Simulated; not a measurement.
The reference is Li in the bcc (W type) structure (space group Im-3m, No. 229; a = 3.4352 Å).

(Cell as relaxed with PBE.)

Levels (PAW): PBE (420 eV, spin-orbit coupling left out); r2SCAN (500 eV, scalar-relativistic without spin-orbit coupling).

Each level relaxes its own structure.

```csv
base,PBE,r2SCAN
volume per atom,20.27 Å³,21.03 Å³
lattice parameter a,3.435 Å,3.477 Å
band gap,zero,zero
```

Modification: a fraction x = 0.25 of the Li sites is given to K, ordered in a cell of 4 atoms (starting symmetry R-3m) and fully relaxed.

```tsv
quantity	PBE	r2SCAN
mixing energy (to 0.01 eV only: unlike meshes or grids)	+0.19 eV/atom	___
deviation of the volume from the linear (Vegard-type) interpolation	-5.8 %	___
shortest interatomic distance	3.444 Å	___
band gap	zero	___
```

Task: Predict the r2SCAN column.

Result: 
- mixing energy (to 0.01 eV only: unlike meshes or grids), r2SCAN: +0.18 eV/atom
- deviation of the volume from the linear (Vegard-type) interpolation, r2SCAN: -6.2 %
- shortest interatomic distance, r2SCAN: 3.484 Å
- band gap, r2SCAN: zero

PBE's deviation of the volume from the linear lies 0.4 % above r2SCAN's; PBE's shortest interatomic distance lies 0.040 Å below r2SCAN's (1.1 %); the two agree on the band gap. Neither level is exact; r2SCAN is the comparison here, not a measurement.

Each cell is one ordered arrangement of few atoms, which overstates ordering effects compared with a random alloy. Stability against distortions was not tested.
